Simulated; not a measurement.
Defect: interstitial Li in spinel MgAl2O4, charge state +1. Level of theory: PBE, PAW (plane waves to 420 eV).

Cell of 56 host sites held at the relaxed PBE lattice; the Γ point alone; Fermi-Dirac width 0.01 eV, spin-restricted; finite-size errors left in. Static, classical nuclei. The charge state is imposed; whether it is stable for some Fermi level was not computed. Sites that were not tried may lie lower.

Barriers: single points on a 2×2×2 k-point mesh shifted by half a step at the bands' geometries.

Relaxed starting cell (atoms counted from 1):

```
CELL_PARAMETERS angstrom
      8.16889     0.00000     0.00000
      0.00000     8.16889     0.00000
      0.00000     0.00000     8.16889
ATOMIC_POSITIONS crystal
  Mg 0.97796 0.97962 0.48053
  Mg 0.24800 0.75062 0.25124
  Al 0.37460 0.12501 0.37536
  Al 0.61836 0.87179 0.37244
  Al 0.87103 0.87179 0.11969
  Al 0.12424 0.12489 0.12567
  O  0.11012 0.89012 0.11100
  O  0.35907 0.13912 0.14025
  O  0.60970 0.11090 0.39090
  O  0.13846 0.35976 0.14021
  O  0.38577 0.88999 0.39062
  O  0.35935 0.36004 0.36421
  O  0.88948 0.11082 0.11104
  O  0.13399 0.13463 0.37050
  Mg 0.00051 0.49957 0.00019
  Mg 0.26929 0.27088 0.77170
  Al 0.37752 0.63095 0.87891
  Al 0.63023 0.37827 0.87892
  Al 0.87419 0.37509 0.62568
  Al 0.12430 0.62501 0.62556
  O  0.11455 0.38026 0.61582
  O  0.35910 0.63961 0.63977
  O  0.61355 0.61434 0.88980
  O  0.13406 0.86981 0.63531
  O  0.39835 0.39908 0.89975
  O  0.35938 0.86358 0.86069
  O  0.88950 0.61042 0.61146
  O  0.13848 0.63957 0.86041
  Mg 0.49880 0.00129 0.00007
  Mg 0.74976 0.75046 0.74941
  Al 0.87422 0.12505 0.87568
  Al 0.12426 0.87485 0.87577
  Al 0.37457 0.87475 0.62567
  Al 0.62415 0.12517 0.62579
  O  0.60972 0.89028 0.61153
  O  0.86893 0.13495 0.63556
  O  0.11450 0.11515 0.88096
  O  0.63889 0.35989 0.63989
  O  0.88921 0.88989 0.88703
  O  0.86290 0.36017 0.86079
  O  0.37938 0.11539 0.61601
  O  0.63889 0.13926 0.86052
  Mg 0.49877 0.49942 0.50193
  Mg 0.74979 0.24876 0.25112
  Al 0.87103 0.61906 0.37243
  Al 0.12425 0.37519 0.37543
  Al 0.37753 0.37826 0.13160
  Al 0.62423 0.62505 0.12571
  O  0.61354 0.38913 0.11501
  O  0.86017 0.63573 0.13638
  O  0.11014 0.61037 0.39077
  O  0.63493 0.86096 0.13639
  O  0.88923 0.38641 0.39053
  O  0.85024 0.85095 0.35156
  O  0.38830 0.61434 0.11501
  O  0.63494 0.63573 0.36162
  Li 0.12671 0.12428 0.62408
```
Cell charge +1.

End state 1 differs by these moves (Å; atoms that move under 0.08 Å are left out):

```json
[
 {"atom": "1", "element": "Mg", "Δx": "0.00", "Δy": "0.33", "Δz": "0.33"},
 {"atom": "2", "element": "Mg", "Δx": "0.17", "Δy": "-0.18", "Δz": "-0.18"},
 {"atom": "7", "element": "O", "Δx": "0.04", "Δy": "-0.05", "Δz": "0.07"},
 {"atom": "11", "element": "O", "Δx": "-0.05", "Δy": "-0.05", "Δz": "-0.05"},
 {"atom": "16", "element": "Mg", "Δx": "-0.17", "Δy": "-0.18", "Δz": "-0.18"},
 {"atom": "17", "element": "Al", "Δx": "0.00", "Δy": "-0.08", "Δz": "-0.08"},
 {"atom": "21", "element": "O", "Δx": "-0.04", "Δy": "0.07", "Δz": "-0.05"},
 {"atom": "25", "element": "O", "Δx": "-0.08", "Δy": "-0.11", "Δz": "-0.11"},
 {"atom": "36", "element": "O", "Δx": "-0.15", "Δy": "0.11", "Δz": "0.11"},
 {"atom": "37", "element": "O", "Δx": "-0.04", "Δy": "-0.05", "Δz": "0.07"},
 {"atom": "41", "element": "O", "Δx": "0.05", "Δy": "-0.05", "Δz": "-0.05"},
 {"atom": "47", "element": "Al", "Δx": "0.00", "Δy": "-0.08", "Δz": "-0.08"},
 {"atom": "51", "element": "O", "Δx": "0.04", "Δy": "0.07", "Δz": "-0.05"},
 {"atom": "54", "element": "O", "Δx": "0.15", "Δy": "0.11", "Δz": "0.11"},
 {"atom": "55", "element": "O", "Δx": "0.08", "Δy": "-0.11", "Δz": "-0.11"},
 {"atom": "57", "element": "Li", "Δx": "0.00", "Δy": "-2.03", "Δz": "-2.02"}
]
```

Q: Give the forward and backward barriers to end state 1 at the level PBE, PAW.

A: forward 0.53 eV, backward 0.53 eV; at the saddle point atom 57 has neighbours 2 Al at 2.17; Mg at 2.12; 2 O at 1.74, O at 1.77, O at 1.99 Å. The saddle point's order was not checked, and it lies on a symmetry element of the cell, where a band can be held.
